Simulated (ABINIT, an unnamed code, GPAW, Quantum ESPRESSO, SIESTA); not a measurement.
CaPdF6 (P1, 8 atoms in the cell) computed with different codes at matched settings

Self-consistent single point, at a second geometry (atoms moved at random). First geometry:

```xyz
8
Lattice="2.5705 1.4841 4.8918 -2.5705 1.4841 4.8918 0.0000 -2.9682 4.8918" Properties=species:S:1:pos:R:3 pbc="T T T"
Ca     0.0000     0.0000     7.3377
Pd     0.0000     0.0000     0.0000
F      0.8243    -1.6550     6.0171
F     -0.8243     1.6550     8.6583
F      1.0211     1.5414     6.0171
F     -1.0211    -1.5414     8.6583
F     -1.8455     0.1136     6.0171
F      1.8455    -0.1136     8.6583
```

Second geometry:
```yaml
crystal:
  lattice:
    - [2.57050, 1.48408, 4.89179]
    - [-2.57050, 1.48408, 4.89179]
    - [0.00000, -2.96816, 4.89179]
  atoms:
    - { symbol: Ca, position: [0.50624, 0.50331, 0.50509] }
    - { symbol: Pd, position: [0.00754, 0.01411, 0.00237] }
    - { symbol: F, position: [0.38328, 0.05708, 0.78727] }
    - { symbol: F, position: [0.61502, 0.92864, 0.22417] }
    - { symbol: F, position: [0.79333, 0.37309, 0.05169] }
    - { symbol: F, position: [0.20475, 0.62334, 0.94690] }
    - { symbol: F, position: [0.06598, 0.78700, 0.36607] }
    - { symbol: F, position: [0.92386, 0.21343, 0.61644] }
```

Shared settings, as the unnamed code writes them: kpoints.mp_grid.grid = 4 4 4; scf.occupations.method = fermi_dirac; scf.occupations.width = 0.05 eV. Potentials and cutoffs stand in the table.

| code | model | ΔF from the first geometry (meV/atom) | pressure (GPa) | largest force (eV/Å) | gap on the mesh (eV) | cutoff |
|---|---|---|---|---|---|---|
| ABINIT | PBEsol, PAW (JTH v2.0 PBE PAW, files made for PBE) | 100.4 | 4.45 | 8.294 | 2.019 | 24 Ha |
| GPAW | PBEsol, GPAW PAW datasets PBEsol (made by gpaw-setup) | 105.3 | – | 8.289 | 2.059 | 900 eV |
| unnamed code | PBEsol, PAW files made with PBE | 105.6 | 5.26 | 8.597 | 2.051 | default |
| Quantum ESPRESSO | PBEsol, PseudoDojo standard norm-conserving (PBESOL) pseudopotentials | 107.0 | 5.72 | 8.678 | 2.001 | 85 Ry |
| SIESTA | GGA PBEsol, numerical atomic orbitals DZP, PseudoDojo PBEsol standard norm-conserving potentials (rewritten from UPF to PSML) | 124.0 | 5.61 | 9.499 | 1.944 | grid 400 Ry |

Size of the force on each atom (eV/Å): Sizes of forces hide their directions.

```json
[
 {"code": "ABINIT", "Ca1": "0.272", "Pd2": "8.294", "F3": "1.977", "F4": "1.218", "F5": "4.396", "F6": "0.450", "F7": "2.762", "F8": "1.163"},
 {"code": "GPAW", "Ca1": "0.283", "Pd2": "8.289", "F3": "2.164", "F4": "1.107", "F5": "4.563", "F6": "0.457", "F7": "2.949", "F8": "1.041"},
 {"code": "unnamed code", "Ca1": "0.272", "Pd2": "8.597", "F3": "2.140", "F4": "1.179", "F5": "4.725", "F6": "0.447", "F7": "2.981", "F8": "1.114"},
 {"code": "Quantum ESPRESSO", "Ca1": "0.269", "Pd2": "8.678", "F3": "2.188", "F4": "1.168", "F5": "4.806", "F6": "0.448", "F7": "3.042", "F8": "1.104"},
 {"code": "SIESTA", "Ca1": "0.645", "Pd2": "9.499", "F3": "2.649", "F4": "1.552", "F5": "5.500", "F6": "0.315", "F7": "3.587", "F8": "1.546"}
]
```

A dash marks a value that a program does not give, or that is left out as unsure.

Gaps are read on the mesh.

The spread over the programs that give each value: ΔF from the first geometry within 23.6 meV/atom; pressure within 1.27 GPa; largest force within 1.210 eV/Å; gap on the mesh within 0.115 eV.

SIESTA uses small atom-centred bases, whose incompleteness enters pressures, forces and empty levels differently from a plane-wave cutoff. The unnamed code's pressure is given at a fixed set of plane waves, as the other plane-wave codes print theirs; with its correction for the finite basis it is 5.66 GPa (the shift of 0.41 GPa shows how far the cutoff is from converged). The pressure of GPAW is left out: its cutoff lies under the one at which its stress was checked.

The starting cell comes from a database of computed structures (which also holds hypothetical and non-ambient phases and stackings), without a prior relaxation at this level. For this run, on top of that: atoms moved at random.

Left out of this page: CP2K (unsound by tests on forces, stress, charge or solver warnings).

Keys are those of the unnamed code.
